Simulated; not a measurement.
Start from Mo in the bcc (W type) structure (space group Im-3m, No. 229; relaxed with 0.1 eV smearing).

```
Mo
1.0
   -1.56498     1.56498     1.56498
    1.56498    -1.56498     1.56498
    1.56498     1.56498    -1.56498
Mo
1
Cartesian
  0.00000   0.00000   0.00000
```

Cartesian axes are those of the cell as printed.

All numbers come from Kohn–Sham DFT with the PBEsol functional, run with PAW and 420 eV plane waves, without spin-orbit coupling.

For the base:

```
Item                                Value
-----------------------------  ----------
Shortest interatomic distance  5.122 bohr
Pressure                          0.0 GPa
```

Modification: the cell is stretched by 2.00 % along z with no lateral relaxation; the atoms relax in the strained cell.

### Question
What happens to the shortest interatomic distance?

### Answer
The shortest interatomic distance increases by 0.0344 bohr (5.122 bohr → 5.157 bohr).

### Question
How does this affect the energy relative to the base?

### Answer
The energy increases by 9.0 meV/atom.

### Question
Predict the new pressure.

### Answer
The pressure (mean of the normal stresses, compression positive) goes from zero to -5.3 GPa.

Stability against distortions was not tested. All final runs are without spin polarisation.
